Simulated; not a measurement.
Base system: Li₂S in the anti-fluorite structure (space group Fm-3m, No. 225).

```yaml
crystal:
  lattice:
    - [0.00000, 2.82746, 2.82746]
    - [2.82746, 0.00000, 2.82746]
    - [2.82746, 2.82746, 0.00000]
  atoms:
    - { symbol: Li, position: [0.25000, 0.25000, 0.25000] }
    - { symbol: Li, position: [0.75000, 0.75000, 0.75000] }
    - { symbol: S, position: [0.00000, 0.00000, 0.00000] }
```

Cartesian axes are those of the cell as printed.

Calculations: plane-wave PAW DFT at the PBEsol level (unnamed code 420 eV), spin-orbit coupling left out.

Base values:

| Item | Value |
|---|---|
| Valley order | X along ⟨100⟩ 3.20 eV; Γ 4.21 eV |

Now apply this change: biaxial strain −2.50 %, plane normal [111], relaxed out of plane (Cartesian); in-plane vectors clamped, the third vector and the atoms free.

Problem. How does this affect the valley order?

Solution. The valley order (the lowest conduction-band minima on the path, energy above the VBM, named in the base's zone) changes from X along ⟨100⟩ 3.20 eV; Γ 4.21 eV to X along ⟨100⟩ 3.11 eV; Γ 4.31 eV. The three X valleys stay equivalent, since this strain keeps the threefold axis along [111].

Problem. How does this affect the in-plane stress?

Solution. The mean in-plane stress (compression positive) is +2.7 GPa.

The levels and masses belong to the bands next to the band gap. Stability against distortions was not tested.
